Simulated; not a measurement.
```
CELL_PARAMETERS angstrom
      4.21475     0.00000     0.00000
      0.00000     5.95575     0.00000
      0.00000     0.00000    27.88702
ATOMIC_POSITIONS crystal
  Ga 0.00000 0.00458 0.00185
  As 0.50000 0.24284 0.99876
  Ga 0.50000 0.49056 0.07102
  As 0.00000 0.73567 0.07104
  Ga 0.00000 0.99255 0.14280
  As 0.50000 0.23741 0.14298
  Ga 0.50000 0.49240 0.21461
  As 0.00000 0.73707 0.21461
  Ga 0.00000 0.99255 0.28642
  As 0.50000 0.23741 0.28624
  Ga 0.50000 0.49056 0.35821
  As 0.00000 0.73567 0.35819
  Ga 0.00000 0.00458 0.42738
  As 0.50000 0.24284 0.43047
  Zn 0.50000 0.50205 0.49968
  Se 0.00000 0.75426 0.50139
  Zn 0.00000 0.01493 0.57262
  Se 0.50000 0.25640 0.57290
  Zn 0.50000 0.51338 0.64372
  Se 0.00000 0.75606 0.64345
  Zn 0.00000 0.01318 0.71461
  Se 0.50000 0.25598 0.71461
  Zn 0.50000 0.51338 0.78550
  Se 0.00000 0.75606 0.78578
  Zn 0.00000 0.01493 0.85660
  Se 0.50000 0.25640 0.85633
  Zn 0.50000 0.50205 0.92955
  Se 0.00000 0.75426 0.92783
```

Levels used, each named beside its values: PBE (plane waves to 420 eV, PAW); r2SCAN (plane waves to 500 eV, PAW). Geometries and values that name no level are of the first. No spin–orbit coupling; PBE gaps are too small against experiment. Its k-point mesh 7×5×1, Fermi–Dirac width 0.01 eV.

**Question.** This cell holds two materials in layers. Name them, and give its gap.

**Answer.** A (110) superlattice of 7 layers of GaAs and 7 of ZnSe (both in the zinc blende type), in-plane lattice that of InP; the cell holds Ga7As7Zn7Se7.
| Item | Value |
|---|---|
| strain of bulk GaAs held on this lattice, in plane and along the normal | +3.74 and +3.66 %, then -1.51 % |
| strain of bulk ZnSe held on this lattice, in plane and along the normal | +3.97 and +3.89 %, then -2.37 % |
| PBE gap of the superlattice over the mesh and listed points off it | 0.09 eV |
| r2SCAN gap of the superlattice over the mesh and listed points off it | 0.52 eV |
